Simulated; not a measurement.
We consider Cs2O (R-3m, No. 166), described by G0W0@PBEsol (plane waves, hard PAW, contour deformation, complete-basis limit).

Run with largest k mesh 6×6×6 (not extrapolated in the mesh).

Cell (measured lattice):

```cif
data_Cs6O3
_chemical_formula_sum 'Cs6 O3'
_space_group_name_H-M_alt 'R-3m :H'
_space_group_IT_number 166
_space_group_name_Hall '-R 3 2"'
_cell_length_a 4.25600
_cell_length_b 4.25600
_cell_length_c 18.99000
_cell_angle_alpha 90.000
_cell_angle_beta 90.000
_cell_angle_gamma 120.000
loop_
_atom_site_label
_atom_site_type_symbol
_atom_site_symmetry_multiplicity
_atom_site_Wyckoff_symbol
_atom_site_fract_x
_atom_site_fract_y
_atom_site_fract_z
_atom_site_occupancy
Cs1 Cs 6 c 0.00000 0.00000 0.25600 1
O1 O 3 a 0.00000 0.00000 0.00000 1
```
(The calculation used a cell of 3 atoms; values per cell refer to that cell.)

Q: Give the computed band gap.

A: 
* **band gap**: 2.19 eV

Note: cell and atoms aren't relaxed at this level; the gap holds a correction of +0.34 eV to the complete basis.

Spin–orbit coupling is not included.

The computed numbers hold no vibrational or temperature effects.

Computing time: about 2.7 core-hours (a rough figure).
